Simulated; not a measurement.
BeS (F-43m), PBEsol with spin-orbit coupling, rigid bands run with an electronic-structure code: Condition of this run: hydrostatic pressure 10 GPa (the target of the relaxation). band gap 2.66 eV, N_c = 1.86e19 cm⁻³ and N_v = 3.87e19 cm⁻³ at 300 K, conductivity masses of 0.351 mₑ (electrons) and 0.702 mₑ (holes). Take k_BT = 0.02585 eV.

**Question.** Find the intrinsic carrier density and the intrinsic Fermi level.

**Answer.** n_i = √(N_c N_v) exp(−E_g/2k_BT) = 2.68e19 × exp(−51.45) = 1.2e-3 cm⁻³. The level lies (k_BT/2) ln(N_v/N_c) = 9 meV from mid-gap (positive towards the conduction band). Each 0.1 eV added to the gap lowers n_i by a factor of 6.9.

**Question.** What thermal injection velocity √(2k_BT/πm) limits a ballistic channel?

**Answer.** 9.08e6 cm/s for electrons and 6.42e6 cm/s for holes, a ratio of √(m_h/m_e) = 1.41, for dilute carriers.

**Question.** A film of it is 8 nm thick. Estimate the confinement energies in an infinite well.

**Answer.** ħ²π²/(2m t²) = 0.376 eV·nm²/(m/mₑ × t²) gives 16.7 meV for electrons and 8.37 meV for holes, so the gap would widen to about 2.69 eV. Finite barriers and nonparabolic bands lower this, and with several valleys or bands the heaviest mass along the normal sets the lowest level, not this average.

Rigid, parabolic bands with the computed gap; masses take one relaxation time for all states.
